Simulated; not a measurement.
The parent structure is ZnSiP₂ in the chalcopyrite structure (space group I-42d, No. 122; a = 5.3531 Å, c = 10.4452 Å). Axes: x, y, z lie along a, b, c of the conventional cell.

Method: PBEsol (plane waves to 420 eV, PAW, no SOC).

Strains are applied to the cell and any free atomic positions relax.

One change was made to it. Results:

The width of the top valence band grows by 0.12 eV to 1.42 eV; the gap character is still direct at Γ; the pressure (mean of the normal stresses, compression positive) goes from zero to 2.22 GPa; the energy rises by 4.3 meV/atom; the hole mass changes from 0.16 mₑ along c, 0.37 mₑ across (at Γ) to 0.18 mₑ along z, 0.35 mₑ across (at Γ).

Which of these changes matches the shifts?
(A) uniaxial strain ε_zz = −0.75 %
(B) uniaxial strain ε_zz = −1.50 %
(C) uniaxial strain ε_zz = −2.25 %

C, uniaxial strain ε_zz = −2.25 %. For comparison, the energy relative to the base in the other runs: uniaxial strain ε_zz = −0.75 % gives +0.5 meV/atom; uniaxial strain ε_zz = −1.50 % gives +1.9 meV/atom.

Masses are band curvatures over ±0.01 Å⁻¹ around the edge. No phonon test of stability was made.

The program is a code for electronic structure.
